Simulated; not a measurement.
Consider the following.

```
CELL_PARAMETERS angstrom
      0.00000     2.91312     2.91312
      2.91312     0.00000     2.91312
      2.91312     2.91312     0.00000
ATOMIC_POSITIONS crystal
  Zn 0.50000 0.50000 0.50000
  Te 0.25000 0.25000 0.25000
```

Method: r2SCAN with spin-orbit coupling, rigid bands (plane waves, PAW). Condition of this run: hydrostatic pressure 10 GPa (the target of the relaxation). Cell: cell and atoms relaxed with r2SCAN, then loaded as said.

**Question.** What conductivity effective mass do dilute holes have at 300 K?

**Answer.** 0.38 mₑ.

**Question.** Predict the electron conductivity mass (n e² τ/σ) at 300 K, by direction if it differs.

**Answer.** 0.35 mₑ.

**Question.** And the band gap?

**Answer.** 1.95 eV at this level; semilocal functionals usually fall short of the measured gap.

Rigid bands, one relaxation time for all states, no polarons.
